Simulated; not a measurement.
Input and output of a self-consistent single point for BaO (Fm-3m, 2 atoms in the cell) (unnamed code).

Method of the run: HSE06, default PAW files made with PBE (plane waves; the unnamed code).

```
BaO
1.0
    0.00000     2.79039     2.79039
    2.79039     0.00000     2.79039
    2.79039     2.79039     0.00000
Ba O
1 1
Direct
  0.00000   0.00000   0.00000
  0.50000   0.50000   0.50000
```

Reference input (self-consistent single point, DFT, HSE06, plane waves, default PAW files made with PBE): basis.ecutwfc = 30.9 Ry; kpoints.mp_grid.grid = 8 8 8; hamiltonian.xc = hse06; hamiltonian.pseudopotentials = {kind: paw} (the program's default PAW files); scf.occupations.method = fixed. This run's input differs from it in these lines:

```diff
@@ -17,2 +17,3 @@
   occupations: { method: fixed }
+  exx: { singularity: regularized }
 output:
```

Output, abridged:

```
   [... inner SCF lines left out ...]
SCF 1 stopped early in 3 iterations: F = -6519.546453 eV  dr2 = 1.94e-5
Functional: x = pbe(κ = 0.804, μ = 0.2195149727645171) + 0.25 (exact − pbe) at short range (hse, ω = 0.20786987370883472 Å⁻¹), c = pbe(β = 0.06672455060314922); HSE06 as pw.x's `hse` composes it (authors' and Libxc's form: `xc: wpbeh`)
Exchange kernel: α = 0.2500, screened, ω = 0.2079 Å⁻¹, Gygi–Baldereschi correction, v(0) = 1046.9322 eV·Å³, q-mesh 8×8×8, nearest image of the exchange supercell L = 31.57 Å, pair-density grid 18×18×18, without the augmentation charges, whose [...]
SCF 2 stopped early in 6 iterations: F = -6524.105942 eV  dr2 = 1.56e-6
hybrid outer 1: dexx = +6.248e-3 eV, tail = 1.32e-5 eV
Exchange kernel: α = 0.2500, screened, ω = 0.2079 Å⁻¹, Gygi–Baldereschi correction, v(0) = 1046.9322 eV·Å³, q-mesh 8×8×8, nearest image of the exchange supercell L = 31.57 Å, pair-density grid 18×18×18, without the augmentation charges, whose [...]
SCF 3 converged in 4 iterations: F = -6524.105878 eV  dr2 = 2.97e-10
hybrid outer 2: dexx = +1.529e-7 eV, tail = 2.86e-9 eV, Δε = 1.66e-3 eV (about 3.45e-5 eV left of the loop's levels)
hybrid SCF converged: 2 outer / 10 inner (+3 warm-up), last move |dexx| = 1.53e-7 eV, tail = 2.86e-9 eV
Stability not checked (fock_operator)
Free energy (F): -6524.105878 eV
Frozen-core exchange: fock
Internal energy: -6524.105878 eV  (E = F + TS)
E sigma→0 (E₀):  -6524.105878 eV
Fermi energy:    7.336753 eV
--- Forces (eV/Å), atoms counted from 1 ---
  atom   1  Ba    -0.00000000     0.00000000     0.00000000
  atom   2  O      0.00000000    -0.00000000     0.00000000
--- Stress (GPa, compression-positive) ---
       -1.892302      -0.000000      -0.000000
        0.000000      -1.892302       0.000000
       -0.000000       0.000000      -1.892302
  P = ⅓ Tr σ = -1.8923 GPa (-18.923 kbar)
  The stress holds the Pulay correction. Without it, at fixed plane waves, as pw.x and ABINIT print it: P = -2.0918 GPa
```

The run converged, with 13 iterations in all over 3 SCF loops. Against the reference run the pressure stays at -1.89 GPa and the gap on the mesh stays at 3.385 eV.

The starting cell comes from a database of computed structures (which also holds hypothetical and non-ambient phases and stackings), without a prior relaxation at this level. The unnamed code's pressure includes its estimate of the finite-basis (Pulay) stress.

Cost on one core of a shared machine: roughly 2 min.

Keys are those of the unnamed code.
